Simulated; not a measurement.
Consider a 16-atom cell of (Ta,Al)(N,C) started in the rock salt structure, site fractions Ta 0.375, Al 0.625, N 0.500, C 0.500, short-range order in the first shell -0.07 on the metal sites and -0.17 on the N/C sites (0 is random, a negative value favours unlike neighbours), space group Cm at the end. Its start:

```yaml
crystal:
  lattice:
    - [0.01474, 4.33513, 4.32412]
    - [4.32498, 0.01389, 4.32498]
    - [4.32412, 4.33513, 0.01474]
  atoms:
    - { symbol: Ta, position: [0.99698, 0.00426, 0.99527] }
    - { symbol: Al, position: [0.99983, 0.98721, 0.49983] }
    - { symbol: Al, position: [0.99561, 0.50361, 0.99656] }
    - { symbol: Al, position: [0.99496, 0.48642, 0.49496] }
    - { symbol: Al, position: [0.49622, 0.01004, 0.99622] }
    - { symbol: Ta, position: [0.49527, 0.00426, 0.49698] }
    - { symbol: Ta, position: [0.49894, 0.49840, 0.99894] }
    - { symbol: Al, position: [0.49656, 0.50361, 0.49561] }
    - { symbol: C, position: [0.24815, 0.25023, 0.25033] }
    - { symbol: N, position: [0.25309, 0.25511, 0.75309] }
    - { symbol: N, position: [0.25421, 0.75214, 0.26580] }
    - { symbol: C, position: [0.24871, 0.74745, 0.74871] }
    - { symbol: C, position: [0.75399, 0.25277, 0.25399] }
    - { symbol: C, position: [0.75033, 0.25023, 0.74815] }
    - { symbol: N, position: [0.75134, 0.74211, 0.25134] }
    - { symbol: N, position: [0.76580, 0.75214, 0.75421] }
```

Method: PBE (plane waves to 420 eV, PAW). No spin–orbit coupling; the runs are not spin-polarised. Its k-point mesh 6×6×6, Fermi–Dirac width 0.05 eV.

### Question
Predict the alloy's volume and bond lengths.

### Answer
| Item | Value |
|---|---|
| volume per atom | 9.92 Å³ |
| Al–N bonds | 2.136 Å on average, from 2.106 to 2.165 (16) |
| Al–C bonds | 2.117 Å on average, from 2.097 to 2.142 (14) |
| C–Ta bonds | 2.168 Å on average, from 2.135 to 2.195 (10) |
| N–Ta bonds | 2.208 Å on average, from 2.174 to 2.243 (8) |
| structure type | still a distorted rock salt: each metal atom keeps six N or C neighbours, and each N or C atom six metal neighbours |
